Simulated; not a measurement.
Input of the mobility step, LDA, finite-displacement electron-phonon coupling, linearised Boltzmann equation, Si (Fd-3m). Condition of this run: hydrostatic pressure -3 GPa (the target of the relaxation).

Input:
```
crystal:
  lattice:
    - [0.0, 2.7312341501, 2.7312341501]
    - [2.7312341501, 0.0, 2.7312341501]
    - [2.7312341501, 2.7312341501, 0.0]
  atoms:
    - { symbol: Si, position: [0.0, 0.0, 0.0] }
    - { symbol: Si, position: [0.25, 0.25, 0.25] }
kpoints:
  mp_grid: { grid: [8, 8, 8] }
hamiltonian:
  xc: lda
  pseudopotentials: { kind: paw }
scf:
  occupations: { method: fixed }
phonons:
  supercell: [4, 4, 4]
  carrier_mobility: { temperatures: [150, 200, 250, 300, 350, 400, 500, 600] }
```

An excerpt of its output:

```
--- Carrier mobility (electrons): potentials and phonons of a 4×4×4 supercell ---
  scattering by the run's harmonic phonons alone; scattering by impurities, by other carriers and their screening is left out, and so is spin–orbit coupling
  band edge at 6.3692 eV
  valley at (0.0000 0.4231 0.4231), 6 points alike, 0.00 meV above the edge
  a displaced site's charge and quadrupole, each over the dielectric constant: up to 0.000 e and 0.546 e·Å; the charges' sum missed by 0.096 e
  the run chose the mesh 104×104×104 (1.6 steps from a valley's bottom to the thermal energy of 150 K, as the couplings on a denser one leave too little of the memory); type phonons.carrier_mobility.mesh for another
  mobility, cm²/(V·s), of a tensor a third of its trace; what the velocities' spread within the cells of the mesh adds; mean energy transported, in kT; Lorenz number, in (k/e)²:
           mesh  steps/k_T     T (K)         cm⁻³     solution         MRTA        SERTA  in cells    energy    Lorenz
    104×104×104       1.55    150.00          few     6.7864e3     6.7572e3     6.4640e3    6.94 %     1.800     1.330
    104×104×104       1.79    200.00          few     3.5801e3     3.5686e3     3.4333e3    5.32 %     1.723     1.217
    104×104×104       2.00    250.00          few     2.1407e3     2.1354e3     2.0646e3    4.39 %     1.672     1.211
    104×104×104       2.19    300.00          few     1.4038e3     1.4011e3     1.3598e3    3.77 %     1.641     1.242
    104×104×104       2.37    350.00          few     9.8431e2     9.8278e2     9.5660e2    3.33 %     1.621     1.281
    104×104×104       2.53    400.00          few     7.2511e2     7.2417e2     7.0652e2    3.00 %     1.609     1.322
    104×104×104       2.83    500.00          few     4.3653e2     4.3610e2     4.2697e2    2.53 %     1.598     1.404
    104×104×104       3.10    600.00          few     2.8927e2     2.8904e2     2.8372e2    2.21 %     1.600     1.484
       52×52×52       0.77    150.00          few     7.1063e3     7.0761e3     6.9591e3   27.48 %     1.747     1.334
       52×52×52       0.89    200.00          few     3.6605e3     3.6487e3     3.5881e3   21.30 %     1.697     1.223
       52×52×52       1.00    250.00          few     2.1675e3     2.1622e3     2.1280e3   17.66 %     1.658     1.218
       52×52×52       1.10    300.00          few     1.4151e3     1.4123e3     1.3913e3   15.22 %     1.632     1.248
       52×52×52       1.18    350.00          few     9.9012e2     9.8857e2     9.7468e2   13.46 %     1.616     1.287
       52×52×52       1.27    400.00          few     7.2856e2     7.2761e2     7.1790e2   12.12 %     1.606     1.327
       52×52×52       1.41    500.00          few     4.3821e2     4.3778e2     4.3250e2   10.20 %     1.598     1.407
       52×52×52       1.55    600.00          few     2.9034e2     2.9010e2     2.8692e2    8.90 %     1.600     1.486
  SERTA leaves out what is scattered into a state
  not converged in the mesh: from the mesh of half the divisions the mobility moves by up to 4.71 %; 6.9 % of it stand in the velocities' spread within the cells; MRTA moves by up to 4.72 %
  the changes of the potential over all sites missed a rigid shift's by 0.01 % (the site terms' by 0.30 %)
  the long waves of the potentials, up to 0.498 1/Å, are read off 3 elongated supercells
  the phonons are corrected at the wavevectors of the elongated supercells: the repeat alone misses a frequency there by up to 8.62 %, and what leaves one of them out by up to 5.44 %
```

Scattering by harmonic phonons alone: no impurities, screening or carrier-carrier scattering, bands fixed at 0 K. From the mesh of half the divisions the mobilities of the full solution and MRTA move by up to 5 %, those of SERTA by more at 150 K. The mesh was bound by memory.
